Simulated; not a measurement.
A computed series for TiO2: point defects

Start from a 12-atom supercell of TiO$_{2}$ in the anatase structure (space group I4_1/amd, No. 141; a = 3.7988 Å, c = 9.7008 Å) at its relaxed geometry.

One neutral defect a cell, atoms relaxed at fixed cell.

Calculations: PBE (plane waves to 420 eV, PAW, spin-orbit coupling left out).

| change | pressure | largest displacement of a host atom from its site in the perfect cell |
|---|---|---|
| perfect supercell | 0.0 GPa | – |
| C on a O site | 6.7 GPa | (withheld) |
| Ti vacancy, symmetric start | 2.7 GPa | 0.56 Å |
| Ti interstitial (started 1.82 Å from the nearest host atom) | (withheld) | 0.38 Å |
| Te on a O site, symmetric start | 30.3 GPa | 0.56 Å |
| S on a O site, symmetric start | 16.9 GPa | 0.29 Å |

### Question
Some entries are withheld; estimate them.

### Answer

- C on a O site, largest displacement of a host atom from its site in the perfect cell: 0.24 Å
- Ti interstitial (started 1.82 Å from the nearest host atom), pressure: 12.0 GPa

Other magnetic orders, which the real material may have, were not ruled out. The cell is small, so the values are those of an ordered compound at a high defect concentration; dilute-limit values will differ. A case with no gap was solved on a k-mesh chosen for an insulator, which is coarse for it. Defects with a symmetric start kept the site's symmetry and may sit on a saddle; the others started slightly shaken. Seeded moments were not kept for Ti interstitial (started 1.82 Å from the nearest host atom), Te on a O site and S on a O site. No Hubbard U is applied, and correlation can decide whether such a compound is a metal. Spin-polarised in the final run: C on a O site, Ti vacancy, Ti interstitial (started 1.82 Å from the nearest host atom), Te on a O site and S on a O site; the other runs are not.

The program is a code for electronic structure.
